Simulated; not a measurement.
**(Y,La)N: La3YN4**

A 16-atom cell of (Y,La)N started in the wurtzite structure, site fractions Y 0.250, La 0.750, short-range order -0.11 among the nearest mixed sites of the first mixed sublattice (0 is random, a negative value favours unlike neighbours), space group Pc at the end.

Method: PBE (plane waves to 420 eV, PAW). Spin–orbit coupling is left out; PBE gaps are too small against experiment. Its k-point mesh 3×4×4, Fermi–Dirac width 0.01 eV.

* **volume per atom**: 20.94 Å³
* **La–N bonds (within 1.22 times the sum of covalent radii)**: 2.622 Å on average, from 2.398 to 3.368 (30)
* **N–Y bonds (within 1.22 times the sum of covalent radii)**: 2.311 Å on average, from 2.271 to 2.332 (8)
* **PBE gap over the mesh and listed points off it**: 1.41 eV

```
CELL_PARAMETERS angstrom
      8.18972     0.00000     0.00000
      0.00000     7.04695    -0.00203
      0.00000    -0.00114     5.80629
ATOMIC_POSITIONS crystal
  Y  0.00351 0.33090 0.98434
  La 0.49396 0.33433 0.97872
  Y  0.24649 0.83090 0.98434
  La 0.75604 0.83433 0.97872
  La 0.24536 0.16231 0.47603
  La 0.75298 0.17247 0.47716
  La 0.49702 0.67247 0.47716
  La 0.00464 0.66231 0.47603
  N  0.00126 0.33210 0.37552
  N  0.49715 0.33447 0.39869
  N  0.24874 0.83210 0.37552
  N  0.75285 0.83447 0.39869
  N  0.23754 0.15541 0.90691
  N  0.75910 0.17801 0.90665
  N  0.49090 0.67801 0.90665
  N  0.01246 0.65541 0.90691
```
